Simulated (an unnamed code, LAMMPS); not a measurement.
Liquid Al, 864 atoms, one frame of classical dynamics at 1000 K, cell scaled from the potential's lattice parameter to the PBE one and held. Cell 25.21 × 25.21 × 25.21 Å, Al864, 864 atoms. Prepared with LAMMPS with Mendelev's EAM (Al_mm.eam.fs): 30 ps at 1000 K at fixed volume, last frame. The 60 atoms nearest one atom, with forces from the unnamed code with PBE, support functions at accuracy medium on the grid of 420 eV on the whole cell:

```tsv
x (Å)	y	z	Fx (eV/Å)	Fy	Fz
0.000	0.000	0.000	-0.49	0.16	-0.73
0.548	-1.078	2.005	-0.16	-0.49	2.41
-0.183	1.559	-1.927	-0.43	0.62	-0.45
-1.134	-1.571	-1.728	0.02	0.45	0.97
0.472	2.471	0.808	0.15	-1.24	1.12
2.147	-0.588	-1.896	0.10	-0.49	-0.05
1.847	-2.417	0.307	0.32	-0.86	-0.06
2.948	-0.125	0.924	-0.27	0.01	0.08
-3.128	0.304	-0.740	0.83	0.32	0.05
-0.890	1.148	2.910	-0.44	0.41	0.05
-2.225	2.349	0.709	-0.41	-0.76	0.99
2.697	1.815	-0.968	-1.86	0.71	-0.56
-1.976	-2.771	1.090	1.16	0.72	0.34
1.717	1.121	3.324	0.05	0.60	-0.43
-2.791	-0.745	2.698	-0.02	-0.06	-0.80
0.692	-0.048	-4.049	-0.39	-2.31	-0.28
-0.839	4.098	-0.422	-1.09	1.98	-1.48
-0.528	-4.383	-0.133	-0.10	0.03	-1.22
1.936	-3.435	-2.045	-2.83	2.49	2.08
2.800	3.286	1.413	0.94	-0.59	1.00
-0.151	-2.556	-3.810	0.21	-0.02	-0.93
1.730	4.223	-0.645	-1.43	-1.33	-0.76
-3.971	-2.002	-1.406	0.03	-0.15	-0.12
1.703	2.087	-3.859	1.15	1.06	0.85
0.134	-3.222	3.499	-0.49	-0.31	-0.32
-2.730	-1.105	-3.786	-0.34	0.85	-0.04
-0.113	-0.551	5.016	1.03	0.34	-0.38
4.909	1.048	-0.696	2.29	-0.77	1.29
-3.500	2.224	-2.936	0.81	-0.64	0.33
-1.852	-3.980	-2.642	-0.38	-0.63	-0.50
4.750	-1.772	-0.762	-0.72	-0.39	-0.31
-0.480	3.783	-3.496	-0.01	0.89	0.65
-4.698	1.078	2.034	-0.15	-0.57	-0.67
2.591	-0.990	4.445	0.15	0.06	-0.35
-4.409	-2.590	1.178	-1.68	0.44	0.35
-0.874	1.644	-5.062	0.01	-0.22	0.58
1.216	-5.154	1.452	1.11	0.76	0.72
4.994	0.790	2.161	0.28	0.36	0.68
-4.001	3.707	-0.708	0.36	-0.10	0.79
-1.038	3.872	3.795	0.62	-0.50	0.48
4.512	0.681	-3.157	-0.64	-0.53	-0.91
0.808	5.229	1.759	0.05	0.09	-0.48
2.916	-3.635	3.124	0.03	-0.15	-0.11
3.905	-2.200	-3.526	0.05	0.35	0.09
-5.510	1.332	-0.866	-0.55	-0.18	0.25
-3.464	-4.553	-0.812	-0.62	0.02	0.07
-3.651	3.280	3.194	2.94	-1.20	-0.75
-2.573	-1.043	5.184	-0.91	-0.53	0.77
4.790	-1.679	3.104	0.57	-0.03	-0.18
3.539	3.009	3.888	0.18	1.97	-1.28
-1.838	5.420	2.039	-0.33	-1.09	-0.20
4.693	3.437	-1.966	-0.88	-1.21	0.34
4.137	-4.590	-0.026	-1.89	-0.64	-1.52
0.828	2.804	5.492	0.12	-0.11	-0.38
2.418	4.909	-3.265	-0.41	-0.42	-1.19
-3.529	-5.058	1.603	-0.19	-0.88	0.92
1.786	-3.150	-5.340	0.21	0.11	1.09
-1.028	-5.828	2.580	0.60	2.10	0.90
5.520	3.214	0.988	-2.26	-1.04	-0.68
-2.796	5.279	-2.481	0.84	-0.06	-0.91
```
